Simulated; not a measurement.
Defect: Sn-vacancy pair (Sn on one host In site, one O site vacant) in bixbyite In2O3, charge state +3. Calculation: PBE, PAW (plane waves to 420 eV).

Settings: 80 host sites, the relaxed PBE lattice, a 2×2×2 k-point mesh shifted by half a step, smearing 0.01 eV, spin-restricted, no image-charge correction. No zero-point or tunnelling terms. The charge state is imposed; whether it is stable for some Fermi level was not computed. Forms of the defect that were not tried may lie lower. The start lies 0.35 eV above the lowest site run (PBE).

The step: a nearby O atom hops onto the vacant site (Sn-vacancy distance between ideal sites 2.21 → 4.07 Å). Atoms about the jump, Cartesian Å from the middle of the jump, before and after:

```tsv
atom	x0	y0	z0	x1	y1	z1
O1	1.04	0.82	-0.02	-1.04	-0.82	0.02
In2	0.13	0.04	-1.73	-0.10	-0.10	-1.73
In3	0.34	2.54	1.31	0.26	2.72	1.48
O4	-1.29	1.35	2.24	-1.23	1.37	2.24
Sn5	-2.72	0.04	1.48	-2.55	-0.02	1.32
In6	2.59	-0.06	1.32	2.74	-0.10	1.46
O7	1.55	1.32	2.73	1.56	1.33	2.58
O8	1.20	-1.49	2.32	1.25	-1.47	2.31
O9	-1.62	-1.37	2.52	-1.62	-1.35	2.68
In10	0.03	-0.03	3.55	0.03	-0.05	3.55
O11	-1.56	1.32	-2.38	-1.62	1.32	-2.43
In12	-0.22	-2.80	1.48	-0.30	-2.63	1.33
O13	1.27	1.44	-2.88	1.20	1.40	-2.57
O14	1.60	3.68	-0.11	1.55	3.56	-0.06
O15	-1.19	3.74	0.35	-1.22	3.73	0.35
O16	1.65	-1.40	-2.40	1.58	-1.39	-2.34
```

Q: Give the saddle-point geometry and the barrier.

A: 
| atom | x | y | z |
|---|---|---|---|
| O1 | 0.01 | 0.39 | 0.33 |
| In2 | 0.04 | 0.02 | -1.68 |
| In3 | 0.26 | 2.47 | 1.30 |
| O4 | -1.32 | 1.46 | 2.41 |
| Sn5 | -2.54 | 0.11 | 1.40 |
| In6 | 2.63 | -0.12 | 1.40 |
| O7 | 1.57 | 1.28 | 2.66 |
| O8 | 1.26 | -1.54 | 2.38 |
| O9 | -1.56 | -1.33 | 2.54 |
| In10 | 0.05 | -0.04 | 3.58 |
| O11 | -1.59 | 1.35 | -2.42 |
| In12 | -0.20 | -2.75 | 1.45 |
| O13 | 1.28 | 1.44 | -2.71 |
| O14 | 1.57 | 3.55 | -0.11 |
| O15 | -1.20 | 3.75 | 0.35 |
| O16 | 1.64 | -1.38 | -2.35 |
It lies 0.49 eV above the start and 0.84 eV above the end. The saddle point's order was not checked.
